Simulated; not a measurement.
Element substitutions in BaNi2As2

The reference is BaNi₂As₂ (space group I4/mmm, No. 139; a = 4.055 Å, c = 11.714 Å; non-magnetic; a cell from a computed database, its experimental status unchecked).

Each row replaces one element on all its sites; cell and atoms are relaxed.

Level of theory: plane-wave PAW DFT at the PBEsol level (unnamed code 420 eV), scalar-relativistic without spin-orbit coupling.

Candidates:
(a) Ba → Sr
(b) Ba → Ca
(c) Ni → Zn

Base values:

| Item | Value |
|---|---|
| Lattice parameter a | 4.055 Å |

Task: Order them by lattice parameter a, highest first.

Result: (a) Ba → Sr (4.112 Å), (c) Ni → Zn (4.077 Å), (b) Ba → Ca (4.028 Å)

Stability against distortions was not tested. For SrNi2As2 and CaNi2As2 in this form, whether it has been made was not checked. Seeded moments were not kept for Ba → Sr, the base and Ba → Ca. The final runs are not spin-polarised.
